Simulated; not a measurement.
Bader charge (e) of the atoms of the slab's upper half, from the top down, for a constructed model of the (111) surface of fcc Au, a layer of Ni in place of the third plane (bottom of the slab: a bare face, its two planes held).

Method: PBE (plane waves to 420 eV, PAW).

Set-up: 6 atoms, 11.9 Å thick at the start; mesh 15x15x1; 0.1 eV smearing; dipole correction on; 2 atoms held, the rest relaxed; symmetry of the start imposed; spin-polarised, ending with about 0.3 μB a cell; orders that need a larger cell were not tried, no spin-orbit, no U. In PBE it is, or lies within 0.01 eV a 1x1 cell of, the lowest of the 2 structures of its composition computed so far; larger cells were not tried.

Task: The atoms and their depths (Å) are Au6 0.00, Au5 2.43, Ni4 4.47. Give the Bader charge (e) of each.

Result: Au6 -0.04, Au5 -0.12, Ni4 0.31.
